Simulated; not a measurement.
Functionals compared on OH on monolayer 1H MoS2, one in a 3x3 cell, started at the site 'hollow S-S-S', in the program (plane waves, PAW). The structure was relaxed with PBE; the other rows are single points on it, each with its references at the same level. Cutoff 420 eV (500 eV for r2SCAN). The points keep PBE's geometry, so the relaxation of a polaron and the settling of charge on one site are left out.

Host crystal: monolayer 1H MoS2, with a band gap (PBE, scalar-relativistic without spin-orbit coupling).

Set-up: 29 atoms; mesh 2x2x1; 0.01 eV smearing; dipole correction on; 1 atoms held, the rest relaxed; no symmetry held; spin-polarised, ending with about 1.0 μB a cell; orders that need a larger cell were not tried, no spin-orbit, no U, no dispersion correction. At the end it is bonded to S. In PBE it is, or lies within 0.03 eV of, the lowest of the starts that converged. These notes are the PBE run's. RPBE: The program's check for a lower electronic state was not made. r2SCAN: The program's check for a lower electronic state was not made. Adsorption energies are against H2O(g) − ½ H2(g). A negative adsorption energy means that the adsorbate is more stable on the surface than in its reference.

| functional | adsorption energy (eV) | magnetic moment of the cell (μB) | rough cost of the single point |
|---|---|---|---|
| PBE | 2.48 | 1.00 | – |
| RPBE | 2.59 | 1.00 | around 3 core-minutes (rough) |
| r2SCAN | 2.53 | 1.00 | roughly 7 core-minutes |

The program is a quantum-chemistry and plane-wave code.
